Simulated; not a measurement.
Base system: Cs in the bcc (W type) structure (space group Im-3m, No. 229; a = 6.157 Å).

(Cell as relaxed with PBE.)

Levels (PAW): PBE (420 eV, spin-orbit coupling left out); PBEsol (420 eV, without spin-orbit coupling).

Each level relaxes its own structure.

```csv
quantity,PBE,PBEsol
volume per atom,116.70 Å³,108.57 Å³
lattice parameter a,6.157 Å,6.011 Å
band gap,zero,zero
```

PBE's volume per atom lies 8.13 Å³ above PBEsol's (7.5 %); PBE's lattice parameter a lies 0.146 Å above PBEsol's (2.4 %); the two agree on the band gap. Neither level is exact; PBEsol is the comparison here, not a measurement.

Stability against distortions was not tested. The final runs are not spin-polarised.
